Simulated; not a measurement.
(GaSb)5/(InAs)13 zinc blende (111) superlattice on GaSb

A (111) superlattice of 5 double layers of GaSb and 13 of InAs (both in the zinc blende type), in-plane lattice that of GaSb; the cell holds Ga5Sb5In13As13.

These are PBE (plane waves to 420 eV, PAW) values and carry that method's errors. Scalar-relativistic, without spin–orbit coupling; with elements this heavy it can move edges by tenths of an eV. PBE leaves both bulk GaSb and the strained bulk InAs with practically no gap and puts their s-like conduction level below the p-like valence top, whereas the real crystals are semiconductors with the usual order. The superlattice's gap below rests on these inverted bands and is no estimate of the real one. Its k-point mesh 9×9×1, Fermi–Dirac width 0.01 eV.

| Item | Value |
|---|---|
| period | 64.31 Å |
| in-plane lattice vector | 4.395 Å |
| strain of bulk InAs held on this lattice, in plane and along the normal | +0.46 %, then -0.29 % |
| PBE gap of the superlattice over the mesh and listed points off it | 0.12 eV |
| slope of the mean potential energy in GaSb | -1.2 MV/cm × e |
| slope of the mean potential energy in InAs | +0.6 MV/cm × e |

```xyz
36
Lattice="4.3949 0.0000 0.0000 -2.1974 3.8061 0.0000 0.0000 0.0000 64.3111" Properties=species:S:1:pos:R:3 pbc="T T T"
Ga     0.0000     0.0000    -0.1320
Sb     0.0000     0.0000     2.5750
Ga     0.0000     2.5374     3.4597
Sb     0.0000     2.5374     6.1543
Ga     2.1974     1.2687     7.0450
Sb     2.1974     1.2687     9.7388
Ga     0.0000     0.0000    10.6341
Sb     0.0000     0.0000    13.3270
Ga     0.0000     2.5374    14.2240
Sb     0.0000     2.5374    16.9035
In     2.1974     1.2687    18.0494
As     2.1974     1.2687    20.7119
In     0.0000     0.0000    21.5999
As     0.0000     0.0000    24.2746
In     0.0000     2.5374    25.1620
As     0.0000     2.5374    27.8366
In     2.1974     1.2687    28.7213
As     2.1974     1.2687    31.3971
In     0.0000     0.0000    32.2814
As     0.0000     0.0000    34.9582
In     0.0000     2.5374    35.8422
As     0.0000     2.5374    38.5199
In     2.1974     1.2687    39.4038
As     2.1974     1.2687    42.0822
In     0.0000     0.0000    42.9660
As     0.0000     0.0000    45.6451
In     0.0000     2.5374    46.5286
As     0.0000     2.5374    49.2082
In     2.1974     1.2687    50.0914
As     2.1974     1.2687    52.7716
In     0.0000     0.0000    53.6543
As     0.0000     0.0000    56.3350
In     0.0000     2.5374    57.2170
As     0.0000     2.5374    59.8978
In     2.1974     1.2687    60.7809
As     2.1974     1.2687    63.4758
```
